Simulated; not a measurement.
An H-capped Sn nanowire along [110], 24 atoms a period besides the caps, off equilibrium:

```
CELL_PARAMETERS angstrom
     28.00000     0.00000     0.00000
      0.00000    25.00000     0.00000
      0.00000     0.00000     4.70226
ATOMIC_POSITIONS crystal
  Sn 0.24809 0.46675 0.00000
  Sn 0.24809 0.53325 0.50000
  Sn 0.33206 0.33375 0.50000
  Sn 0.33206 0.40025 0.00000
  Sn 0.33206 0.59975 0.50000
  Sn 0.33206 0.66625 0.00000
  Sn 0.41603 0.26725 0.50000
  Sn 0.41603 0.46675 0.00000
  Sn 0.41603 0.53325 0.50000
  Sn 0.41603 0.73275 0.00000
  Sn 0.50000 0.33375 0.50000
  Sn 0.50000 0.40025 0.00000
  Sn 0.50000 0.59975 0.50000
  Sn 0.50000 0.66625 0.00000
  Sn 0.58397 0.26725 0.50000
  Sn 0.58397 0.46675 0.00000
  Sn 0.58397 0.53325 0.50000
  Sn 0.58397 0.73275 0.00000
  Sn 0.66794 0.33375 0.50000
  Sn 0.66794 0.40025 0.00000
  Sn 0.66794 0.59975 0.50000
  Sn 0.66794 0.66625 0.00000
  Sn 0.75191 0.46675 0.00000
  Sn 0.75191 0.53325 0.50000
  H  0.19765 0.42680 0.00000
  H  0.19765 0.57320 0.50000
  H  0.28161 0.29380 0.50000
  H  0.28161 0.70620 0.00000
  H  0.41603 0.22730 0.80040
  H  0.41603 0.22730 0.19960
  H  0.41603 0.77270 0.69960
  H  0.41603 0.77270 0.30040
  H  0.58397 0.22730 0.80040
  H  0.58397 0.22730 0.19960
  H  0.58397 0.77270 0.69960
  H  0.58397 0.77270 0.30040
  H  0.71839 0.29380 0.50000
  H  0.71839 0.70620 0.00000
  H  0.80235 0.42680 0.00000
  H  0.80235 0.57320 0.50000
```

Level of theory: PBE (plane waves to 420 eV, PAW). Mesh 1×1×8. No spin polarisation. One-dimensional cell, images about 11 Å apart. An idealised model, cut from the bulk lattice. Values not marked SOC lack spin–orbit coupling. Fermi–Dirac width 0.02 eV.

Problem. What forces act on the atoms (eV/Å, in the order given)?

Solution. 
| atom | Fx | Fy | Fz |
|---|---|---|---|
| Sn1 | 0.257 | 0.299 | 0.000 |
| Sn2 | 0.257 | -0.299 | 0.000 |
| Sn3 | 0.366 | 0.151 | 0.000 |
| Sn4 | -0.128 | -0.052 | 0.000 |
| Sn5 | -0.128 | 0.052 | 0.000 |
| Sn6 | 0.366 | -0.151 | 0.000 |
| Sn7 | -0.071 | 0.345 | 0.000 |
| Sn8 | -0.037 | -0.040 | 0.000 |
| Sn9 | -0.037 | 0.040 | 0.000 |
| Sn10 | -0.071 | -0.345 | 0.000 |
| Sn11 | 0.000 | -0.138 | 0.000 |
| Sn12 | 0.000 | -0.021 | 0.000 |
| Sn13 | 0.000 | 0.021 | 0.000 |
| Sn14 | 0.000 | 0.138 | 0.000 |
| Sn15 | 0.071 | 0.345 | 0.000 |
| Sn16 | 0.037 | -0.040 | 0.000 |
| Sn17 | 0.037 | 0.040 | 0.000 |
| Sn18 | 0.071 | -0.345 | 0.000 |
| Sn19 | -0.366 | 0.151 | 0.000 |
| Sn20 | 0.128 | -0.052 | 0.000 |
| Sn21 | 0.128 | 0.052 | 0.000 |
| Sn22 | -0.366 | -0.151 | 0.000 |
| Sn23 | -0.257 | 0.299 | 0.000 |
| Sn24 | -0.257 | -0.299 | 0.000 |
| H25 | -0.116 | -0.101 | 0.000 |
| H26 | -0.116 | 0.101 | 0.000 |
| H27 | -0.139 | -0.078 | 0.000 |
| H28 | -0.139 | 0.078 | 0.000 |
| H29 | 0.012 | -0.068 | -0.017 |
| H30 | 0.012 | -0.068 | 0.017 |
| H31 | 0.012 | 0.068 | 0.017 |
| H32 | 0.012 | 0.068 | -0.017 |
| H33 | -0.012 | -0.068 | -0.017 |
| H34 | -0.012 | -0.068 | 0.017 |
| H35 | -0.012 | 0.068 | 0.017 |
| H36 | -0.012 | 0.068 | -0.017 |
| H37 | 0.139 | -0.078 | 0.000 |
| H38 | 0.139 | 0.078 | 0.000 |
| H39 | 0.116 | -0.101 | 0.000 |
| H40 | 0.116 | 0.101 | 0.000 |
